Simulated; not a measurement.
# PBE against r2SCAN: ZnSe, holes 5.0×10^21 cm⁻³

Consider ZnSe in the zinc blende structure (space group F-43m, No. 216; a = 5.7330 Å).

(Cell as relaxed with PBE.)

Levels (PAW): PBE (420 eV, no SOC); r2SCAN (500 eV, scalar-relativistic without spin-orbit coupling).

Each level relaxes its own structure.

```tsv
base	PBE	r2SCAN
volume per atom	23.55 Å³	22.73 Å³
lattice parameter a	5.733 Å	5.665 Å
band gap	1.15 eV	1.87 eV
```

Now apply this change: holes added to a density of 5.0×10^21 cm⁻³ (0.236 per two-atom primitive cell in PBE, 0.227 in the smaller r2SCAN cell), with a uniform compensating background at fixed cell and a 300 K Fermi–Dirac width.

```csv
quantity,PBE,r2SCAN
gap between the host's bands,1.29 eV,___
shift of the gap caused by the change,+0.14 eV,___
gap character,direct at Γ,___
```

**Question.** Predict the r2SCAN column.

**Answer.** 
- gap between the host's bands, r2SCAN: 2.00 eV
- shift of the gap caused by the change, r2SCAN: +0.13 eV
- gap character, r2SCAN: direct at Γ

PBE's gap between the host's bands lies 0.71 eV below r2SCAN's; the shift of the gap caused by the change differs by no more than the precision; the two agree on the gap character. Neither level is exact; r2SCAN is the comparison here, not a measurement.

Carriers are added with a uniform compensating background; total energy and stress of such cells depend on the potential's zero and are not compared; many-body gap narrowing is missing at this level. No symmetry-breaking start was tried, so stability is untested.
